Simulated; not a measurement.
An input (PBE, no spin-orbit coupling):

Input:
```yaml
crystal:
  lattice:
    - [2.6226306501, 0, 0]
    - [1.3113153251, 2.2712647678, 0]
    - [0, 0, 25.3773725328]
  atoms:
    - { symbol: Zn, position: [0.6666666667, 0.6666666667, 0.2955388699] }
    - { symbol: Zn, position: [0.3333333333, 0.3333333333, 0.397769435] }
    - { symbol: Zn, position: [0.6666666667, 0.6666666667, 0.5] }
    - { symbol: Zn, position: [0.3333333333, 0.3333333333, 0.602230565] }
    - { symbol: Zn, position: [0.6666666667, 0.6666666667, 0.7044611301] }
basis: { ecutwfc: 420, ecutrho_ratio: 4, xc_grid: 2, fft_grid_basis: typed }
kpoints: { mp_grid: { grid: [20, 20, 1] } }
hamiltonian:
  xc: pbe
  dispersion: none
  pseudopotentials: { kind: paw }
scf: { occupations: { method: fermi_dirac, width: 0.05 }, convergence: { dr2_threshold: 0.0000000005 } }
relax: { f_tol: 0.01, max_steps: 50 }
output: { forces: true, stress: true }
checkpoint: { write: state.ck, write_every: 1000 }
```

Task: Which set-up lines will the program print for symmetry, k-points, plane waves at Γ and bands?

Result: Space group P-6m2 (ITA 187) with 12 operations, k-points 44 of 400, 3031 plane waves at Γ, 36 bands.

Relaxations keep the symmetry of their start, so a distortion to a lower symmetry or another phase is not found.
